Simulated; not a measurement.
Calculations: r2SCAN (PAW, no spin polarisation, no spin-orbit coupling).

One of the cells below gave these results:

- Band gap = 2.84 eV
- Gap character = indirect, H → L
- Smallest direct gap = 2.89 eV
- Electron mass (principal values) = 1.0, 1.4, 1.4 mₑ

Cell A:

```yaml
crystal:
  lattice:
    - [2.91352, 0.00000, 0.00000]
    - [-1.45676, 2.52318, 0.00000]
    - [0.00000, 0.00000, 3.99371]
  atoms:
    - { symbol: Be, position: [0.33333, 0.66667, 0.75000] }
    - { symbol: Be, position: [0.66667, 0.33333, 0.25000] }
    - { symbol: N, position: [0.33333, 0.66667, 0.25000] }
    - { symbol: N, position: [0.66667, 0.33333, 0.75000] }
```

Cell B:

```yaml
crystal:
  lattice:
    - [2.90478, 0.00000, 0.00000]
    - [-1.45239, 2.51562, 0.00000]
    - [0.00000, 0.00000, 9.97556]
  atoms:
    - { symbol: Al, position: [0.66667, 0.33333, 0.02901] }
    - { symbol: Al, position: [0.33333, 0.66667, 0.52901] }
    - { symbol: O, position: [0.66667, 0.33333, 0.59619] }
    - { symbol: O, position: [0.33333, 0.66667, 0.09619] }
```

Cell C:

```yaml
crystal:
  lattice:
    - [6.01544, 0.00000, 0.00000]
    - [-3.00772, 5.20952, 0.00000]
    - [0.00000, 0.00000, 6.16691]
  atoms:
    - { symbol: Al, position: [0.66667, 0.33333, 0.99395] }
    - { symbol: Al, position: [0.33333, 0.66667, 0.49395] }
    - { symbol: Cl, position: [0.66667, 0.33333, 0.63125] }
    - { symbol: Cl, position: [0.33333, 0.66667, 0.13125] }
```

### Question
Which cell is it?

### Answer
Cell C, AlCl (space group P6_3mc, No. 186). The others: cell A has band gap zero; cell B has band gap zero.

Masses are band curvatures over ±0.01 Å⁻¹ around the edge. All three cells are hypothetical phases, made by substitution in wurtzite AlN: each was relaxed in the symmetry of its start and not tested for stability. k-point labels follow each cell's own Brillouin zone.
